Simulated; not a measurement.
## CO on the 1x1 (111) surface of fcc Cu, one in a 1x1 cell, started at the site 'hollow Cu-Cu-Cu over Cu at depth 2.1 Å'

These are PBE (plane waves to 420 eV, PAW) values and carry that method's errors.

Set-up: 6 atoms, 6.2 Å thick at the start under the adsorbate (thin: gaps and levels are the slab's own); mesh 12x12x1; 0.1 eV smearing; dipole correction on; 2 atoms held, the rest relaxed; symmetry of the start imposed; no spin, no spin-orbit, no U, no dispersion correction. At the end it is bonded to 3 Cu. In PBE this state lies 0.13 eV over the lowest of the starts that converged ('top Cu').

At this full monolayer, with neighbouring CO molecules only 2.57 Å apart, the adsorption energy against CO(g) is 0.36 eV and the work function of the top face is 6.71 eV. The change of the work function is 1.94 eV. The change of the step from the bottom to the top vacuum level, against the clean slab comes out as 1.89 eV and the energy released by relaxation comes out as 0.47 eV. The height of the binding atom over the mean of the host atoms within 0.3 Å of the top one is 145.6 pm. The shortest distances from the binding atom to the Cu layers, from the top one down, are 2.08 Å (to three Cu), 3.59 Å and 5.86 Å, and the largest move of a host atom comes out as 0.07 Å. The cost comes out as about 90 core-seconds (a rough figure).

A negative adsorption energy means that the adsorbate is more stable on the surface than in its reference.
